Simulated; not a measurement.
Start of a relaxation of Ni-slab on MoTe2 (a run towards one local minimum of the spacing) (MoTe2 trigonal-prismatic (1H); layers strained to one cell; started ferromagnetic):

```
CELL_PARAMETERS angstrom
      7.00722     0.00000     0.00000
     -3.50361     6.06843     0.00000
      0.00000     0.00000    30.54800
ATOMIC_POSITIONS crystal
  Te 0.33333 0.16667 0.29462
  Te 0.33333 0.66667 0.29462
  Te 0.83333 0.16667 0.29462
  Te 0.83333 0.66667 0.29462
  Mo 0.16667 0.33333 0.35387
  Mo 0.16667 0.83333 0.35387
  Mo 0.66667 0.33333 0.35387
  Mo 0.66667 0.83333 0.35387
  Te 0.33333 0.16667 0.41312
  Te 0.33333 0.66667 0.41312
  Te 0.83333 0.16667 0.41312
  Te 0.83333 0.66667 0.41312
  Ni 0.00000 0.00000 0.50805
  Ni 0.00000 0.33333 0.50805
  Ni 0.00000 0.66667 0.50805
  Ni 0.33333 0.00000 0.50805
  Ni 0.33333 0.33333 0.50805
  Ni 0.33333 0.66667 0.50805
  Ni 0.66667 0.00000 0.50805
  Ni 0.66667 0.33333 0.50805
  Ni 0.66667 0.66667 0.50805
  Ni 0.11111 0.22222 0.57382
  Ni 0.11111 0.55556 0.57382
  Ni 0.11111 0.88889 0.57382
  Ni 0.44444 0.22222 0.57382
  Ni 0.44444 0.55556 0.57382
  Ni 0.44444 0.88889 0.57382
  Ni 0.77778 0.22222 0.57382
  Ni 0.77778 0.55556 0.57382
  Ni 0.77778 0.88889 0.57382
  Ni 0.22222 0.11111 0.63960
  Ni 0.22222 0.44444 0.63960
  Ni 0.22222 0.77778 0.63960
  Ni 0.55556 0.11111 0.63960
  Ni 0.55556 0.44444 0.63960
  Ni 0.55556 0.77778 0.63960
  Ni 0.88889 0.11111 0.63960
  Ni 0.88889 0.44444 0.63960
  Ni 0.88889 0.77778 0.63960
  Ni 0.00000 0.00000 0.70537
  Ni 0.00000 0.33333 0.70537
  Ni 0.00000 0.66667 0.70537
  Ni 0.33333 0.00000 0.70537
  Ni 0.33333 0.33333 0.70537
  Ni 0.33333 0.66667 0.70537
  Ni 0.66667 0.00000 0.70537
  Ni 0.66667 0.33333 0.70537
  Ni 0.66667 0.66667 0.70537
```
Starting moments (μB, in the order of the record's atoms Te Te Te Te Mo Mo Mo Mo Te Te Te Te Ni Ni Ni Ni Ni Ni Ni Ni Ni Ni Ni Ni Ni Ni Ni Ni Ni Ni Ni Ni Ni Ni Ni Ni Ni Ni Ni Ni Ni Ni Ni Ni Ni Ni Ni Ni): 0.0 0.0 0.0 0.0 0.0 0.0 0.0 0.0 0.0 0.0 0.0 0.0 0.7 0.7 0.7 0.7 0.7 0.7 0.7 0.7 0.7 0.7 0.7 0.7 0.7 0.7 0.7 0.7 0.7 0.7 0.7 0.7 0.7 0.7 0.7 0.7 0.7 0.7 0.7 0.7 0.7 0.7 0.7 0.7 0.7 0.7 0.7 0.7.

The numbers are results of PBE+D3(BJ) (plane waves to 420 eV, PAW), not measurements. No spin–orbit coupling. Its k-point mesh 6×6×1, Fermi–Dirac width 0.05 eV. A dipole correction is on.

Held fixed: the whole cell; x and y of atoms 31, 32, 33, 34, 35, 36, 37, 38, 39, 40, 41, 42, 43, 44, 45, 46, 47, 48 are held; free forces relaxed under 0.02 eV/Å.

**Question.** What does it relax into, and how much energy is released?

**Answer.** The energy falls by 1.527 eV, and the end has space group P3m1, which the start had and the run cannot lower; the largest move of an atom within the cell is 0.353 Å (Te9).

```
CELL_PARAMETERS angstrom
      7.00722     0.00000     0.00000
     -3.50361     6.06843     0.00000
      0.00000     0.00000    30.54800
ATOMIC_POSITIONS crystal
  Te 0.33488 0.16744 0.30474
  Te 0.33333 0.66667 0.30562
  Te 0.83256 0.16744 0.30474
  Te 0.83256 0.66512 0.30474
  Mo 0.16392 0.32784 0.36422
  Mo 0.16392 0.83608 0.36422
  Mo 0.66667 0.33333 0.36485
  Mo 0.67216 0.83608 0.36422
  Te 0.33276 0.16638 0.42467
  Te 0.33333 0.66667 0.42155
  Te 0.83362 0.16638 0.42467
  Te 0.83362 0.66724 0.42467
  Ni 0.00000 0.00000 0.50082
  Ni 0.99842 0.33246 0.50104
  Ni 0.99842 0.66597 0.50104
  Ni 0.33403 0.00158 0.50104
  Ni 0.33403 0.33246 0.50104
  Ni 0.33333 0.66667 0.50090
  Ni 0.66754 0.00158 0.50104
  Ni 0.66667 0.33333 0.50493
  Ni 0.66754 0.66597 0.50104
  Ni 0.11081 0.22162 0.56884
  Ni 0.11005 0.55503 0.56827
  Ni 0.11081 0.88919 0.56884
  Ni 0.44437 0.22218 0.57080
  Ni 0.44497 0.55503 0.56827
  Ni 0.44497 0.88995 0.56827
  Ni 0.77782 0.22218 0.57080
  Ni 0.77782 0.55563 0.57080
  Ni 0.77838 0.88919 0.56884
  Ni 0.22222 0.11111 0.63720
  Ni 0.22222 0.44444 0.63613
  Ni 0.22222 0.77778 0.63613
  Ni 0.55556 0.11111 0.63807
  Ni 0.55556 0.44444 0.63807
  Ni 0.55556 0.77778 0.63613
  Ni 0.88889 0.11111 0.63720
  Ni 0.88889 0.44444 0.63807
  Ni 0.88889 0.77778 0.63720
  Ni 0.00000 0.00000 0.70510
  Ni 0.00000 0.33333 0.70490
  Ni 0.00000 0.66667 0.70490
  Ni 0.33333 0.00000 0.70490
  Ni 0.33333 0.33333 0.70490
  Ni 0.33333 0.66667 0.70364
  Ni 0.66667 0.00000 0.70490
  Ni 0.66667 0.33333 0.70608
  Ni 0.66667 0.66667 0.70490
```
Starting moments (μB, in the order of the record's atoms Te Te Te Te Mo Mo Mo Mo Te Te Te Te Ni Ni Ni Ni Ni Ni Ni Ni Ni Ni Ni Ni Ni Ni Ni Ni Ni Ni Ni Ni Ni Ni Ni Ni Ni Ni Ni Ni Ni Ni Ni Ni Ni Ni Ni Ni): 0.0 0.0 0.0 0.0 0.0 0.0 0.0 0.0 0.0 0.0 0.0 0.0 0.7 0.7 0.7 0.7 0.7 0.7 0.7 0.7 0.7 0.7 0.7 0.7 0.7 0.7 0.7 0.7 0.7 0.7 0.7 0.7 0.7 0.7 0.7 0.7 0.7 0.7 0.7 0.7 0.7 0.7 0.7 0.7 0.7 0.7 0.7 0.7.
